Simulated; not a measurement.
Base system: RuO₂ in the rutile structure (space group P4_2/mnm, No. 136; a = 4.5234 Å, c = 3.1190 Å). Axes: x, y, z lie along a, b, c of the conventional cell.

(Cell as relaxed with PBE.)

Levels (PAW): PBE (420 eV, spin-orbit coupling left out); r2SCAN (500 eV, no spin-orbit coupling).

Each level relaxes its own structure.

```csv
base,PBE,r2SCAN
volume per atom,10.64 Å³,10.39 Å³
lattice parameter a,452.3 pm,448.0 pm
band gap,zero,zero
```

Perturbation: biaxial strain +0.87 %, plane normal [001], relaxed out of plane (Cartesian); in-plane vectors clamped, the third vector and the atoms free.

```csv
quantity,PBE,r2SCAN
shortest interatomic distance,196.7 pm,194.6 pm
"pressure (mean of the normal stresses, compression positive)",-2.2 GPa,-2.5 GPa
band gap,zero,zero
```

PBE's shortest interatomic distance lies 2.1 pm above r2SCAN's (1.1 %); PBE's pressure lies 0.3 GPa above r2SCAN's; the two agree on the band gap. Neither level is exact; r2SCAN is the comparison here, not a measurement.

No phonon test of stability was made. Starting moments died away, wholly or in part, for the base; another magnetic solution may exist. No Hubbard U is applied, and correlation can decide whether such a compound is a metal. All final runs are without spin polarisation.
